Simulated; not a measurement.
Consider a (001) superlattice of 6 double layers of AlSb and 6 of GaSb (both in the zinc blende type), in-plane lattice that of InP; the cell holds Al6Sb12Ga6.

Method: PBE (plane waves to 420 eV, PAW). Scalar-relativistic, without spin–orbit coupling; with elements this heavy it can move edges by tenths of an eV. Its k-point mesh 7×7×1, Fermi–Dirac width 0.01 eV.

Task: Predict its period and gap.

Result: 
* **period**: 38.64 Å
* **in-plane lattice vector**: 4.215 Å
* **strain of bulk AlSb held on this lattice, in plane and along the normal**: -4.25 %, then +3.82 %
* **strain of bulk GaSb held on this lattice, in plane and along the normal**: -4.09 %, then +3.34 %
* **PBE gap of the superlattice over the mesh and listed points off it**: 0.42 eV
